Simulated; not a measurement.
## Response to strain in SnTe

Start from SnTe in the rock salt structure (space group Fm-3m, No. 225).

```yaml
crystal:
  lattice:
    - [0.00000, 3.20463, 3.20463]
    - [3.20463, 0.00000, 3.20463]
    - [3.20463, 3.20463, 0.00000]
  atoms:
    - { symbol: Te, position: [0.00000, 0.00000, 0.00000] }
    - { symbol: Sn, position: [0.50000, 0.50000, 0.50000] }
```

Cartesian axes are those of the cell as printed.

Strains are applied to the cell and any free atomic positions relax; under biaxial strain the out-of-plane vector relaxes too.

Levels (PAW, earlier PAW set): PBE (420 eV, without spin-orbit coupling); r2SCAN (500 eV, scalar-relativistic without spin-orbit coupling).

The base cell above is that of PBE; each level relaxes its own structures.

Notes on the quantities. pressure: mean of the normal stresses, compression positive.

| case | pressure, PBE | pressure, r2SCAN |
|---|---|---|
| biaxial strain +3.11 %, plane normal [001], relaxed out of plane | -1.98 GPa | -2.18 GPa |
| biaxial strain −4.05 %, plane normal [110], relaxed out of plane | 2.7 GPa | 2.9 GPa |
| biaxial strain +0.19 %, plane normal [110], relaxed out of plane | -0.1 GPa | -0.1 GPa |
| uniaxial strain ε_zz = −4.03 % | 2.07 GPa | 2.22 GPa |
| tensor shear ε_xz = +0.39 % | 0.0 GPa | 0.0 GPa |

The two levels differ by at most about 0.2 GPa. They put the cases in the same order.

A biaxial case was relaxed in a doubled cell and then solved in the primitive one. Stability against distortions was not tested. The final runs are not spin-polarised.
